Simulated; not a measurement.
Given:

```xyz
2
Lattice="0.0011 3.2161 3.2213 3.2509 -0.0310 3.2535 3.2448 3.2422 -0.0250" Properties=species:S:1:pos:R:3 pbc="T T T"
Sn     3.2387     3.2148     3.2241
Sn     4.8824     4.8192     4.8382
```

No spin polarisation.

All numbers come from an electronic-structure code, r2SCAN, PAW, cutoff 500 eV, scalar-relativistic without spin-orbit coupling, earlier PAW set. Γ-centred 12×12×12 mesh, Fermi–Dirac width 0.05 eV.

Problem. Predict the pressure, band gap and space group.

Solution. 
- Pressure (mean of the normal stresses, compression positive): 1.6 GPa
- Band gap: zero
- Space group: P-1 (No. 2) strictly, since the general strain keeps only the inversion; C2/c (No. 15) within a tolerance of 0.01 Å

The cells carry an imposed strain or load. Stability against distortions was not tested. The cell was made from Sn in the diamond structure (space group Fd-3m, No. 227) by this change: strain tensor (xx, yy, zz, yz, xz, xy) = (−1.13, −1.21, −1.05, −0.87, +0.11, −0.08) %. Gaps under 0.05 eV, about the width of the smearing, are given as zero.
